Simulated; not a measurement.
Input for V 2H with hex-I1-pair stacking, 12 layers (in a parent form that need not be the stable one):

Input:
```yaml
crystal:
  lattice:
    - [2.614024895, 0.000000027, 0.0]
    - [-1.307012472, 2.263811951, 0.0]
    - [0.0, 0.0, 28.122422317]
  atoms:
    - { symbol: V, position: [0.0, 0.0, 0.0] }
    - { symbol: V, position: [0.3333333, 0.6666667, 0.0833333] }
    - { symbol: V, position: [0.0, 0.0, 0.1666667] }
    - { symbol: V, position: [0.3333333, 0.6666667, 0.25] }
    - { symbol: V, position: [0.0, 0.0, 0.3333333] }
    - { symbol: V, position: [0.3333333, 0.6666667, 0.4166667] }
    - { symbol: V, position: [0.0, 0.0, 0.5] }
    - { symbol: V, position: [0.6666667, 1.3333333, 0.5833333] }
    - { symbol: V, position: [0.0, 0.0, 0.6666667] }
    - { symbol: V, position: [0.6666667, 1.3333333, 0.75] }
    - { symbol: V, position: [0.0, 0.0, 0.8333333] }
    - { symbol: V, position: [0.6666667, 1.3333333, 0.9166667] }
basis:
  ecutwfc: 420
  ecutrho_ratio: 4
  xc_grid: 2
kpoints:
  mp_grid: { grid: [27, 27, 4] }
hamiltonian:
  xc: pbe
  dispersion: none
  pseudopotentials: { kind: paw }
scf:
  n_extra_bands: 26
  occupations: { method: fermi_dirac, width: 0.1 }
output:
  forces: true
  stress: true
relax:
  f_tol: 0.01
  max_steps: 60
  cell: { fix: [a, b, gamma], stress_tol: 0.03 }
```

Level of theory: PBE (plane waves to 420 eV, PAW). Scalar-relativistic, without spin–orbit coupling; the runs are not spin-polarised. Its k-point mesh 27×27×4, Fermi–Dirac width 0.1 eV.

Problem. Write the closing report of this run, without the band table and long remarks, to eight decimals at most.

Solution. 
```
SCF converged after 8 iterations
Free energy (F): -34946.298745 eV
Harris-Foulkes:  -34946.298745 eV  (|F-HF|=7.28e-12)
Internal energy: -34945.617302 eV  (E = F + TS)
E sigma→0 (E₀):  -34945.958023 eV
Entropy (-TS):   -0.681443 eV (-56.787 meV/atom)
Fermi energy:    16.342467 eV
--- Per-component energies (eV) ---
  E_band       = -1807.188363
  E_kinetic    = 4032.212124
  E_local      = -11019.013831  (includes V_loc(G=0)·N_el)
  E_nonlocal   = -543.922957
  E_hartree    = 5039.058706
  E_xc         = -1563.324751
  E_vxc        = -1981.704881  (∫ρ·V_xc dr)
  E_paw        = -13352.847925  (= ΣΔE_a)
  E_vpaw       = -2372.879375  (= ΣTr[D̂ρ^β])
  E_aug_tail   = 0.003146  (compensation charges beyond the density's cutoff)
  E_ewald      = -17537.781814
  E_smearing   = -0.681443  (= −TS)
  E_closure    = 0.000000  (closes the sum)
  Σ components = -34946.298745   (vs F -34946.298745, Δ=0.00e0)
--- Forces (eV/Å), atoms counted from 1 ---
  atom   1  V      0.00000000     0.00000000     0.00000000
  atom   2  V      0.00000000     0.00000000    -0.00028919
  atom   3  V      0.00000000    0.00000000     0.00020881
  atom   4  V     0.00000000    0.00000000    0.00000000
  atom   5  V     0.00000000    0.00000000    -0.00020881
  atom   6  V      0.00000000     0.00000000     0.00028919
  atom   7  V      0.00000000    0.00000000     0.00000000
  atom   8  V      0.00000000    0.00000000    -0.00028919
  atom   9  V      0.00000000     0.00000000     0.00020881
  atom  10  V      0.00000000     0.00000000     0.00000000
  atom  11  V     0.00000000     0.00000000    -0.00020881
  atom  12  V      0.00000000    0.00000000     0.00028919
  max |Σ_I F_I| component: 8.33e-17 eV/Å
--- Stress (GPa, compression-positive) ---
        0.345025      0.000000       0.000000
       0.000000       0.345025       0.000000
        0.000000       0.000000       0.004613
  P = ⅓ Tr σ = 0.2316 GPa (2.316 kbar)
--- Relaxed structure (3 steps of the walk, 3 accepted, 1 SCFs on fresh bases) ---
  F+E_penalty+E_count = -34946.29874480 eV   max|allowed force component| = 2.892e-4 eV/Å   (the final SCF, on the basis selected at the relaxed cell)
  cell:  # Å, volume = 166.1959 Å³
    - [2.61402489, 2.76450816e-8, 0.0]
    - [-1.30701247, 2.26381195, 0.0]
    - [0.0, 0.0, 28.08472613]
  atoms:
    - { symbol: V, position: [0.0, 0.0, 0.0] }
    - { symbol: V, position: [0.33333333, 0.66666667, 0.08324199] }
    - { symbol: V, position: [0.0, 0.0, 0.16659111] }
    - { symbol: V, position: [0.33333333, 0.66666667, 0.25000000] }
    - { symbol: V, position: [0.0, 0.0, 0.33340889] }
    - { symbol: V, position: [0.33333333, 0.66666667, 0.41675801] }
    - { symbol: V, position: [0.0, 0.0, 0.50000000] }
    - { symbol: V, position: [0.66666667, 1.33333333, 0.58324199] }
    - { symbol: V, position: [0.0, 0.0, 0.66659111] }
    - { symbol: V, position: [0.66666667, 1.33333333, 0.75000000] }
    - { symbol: V, position: [0.0, 0.0, 0.83340889] }
    - { symbol: V, position: [0.66666667, 1.33333333, 0.91675801] }
```

Cost: around 13 core-minutes (rough).
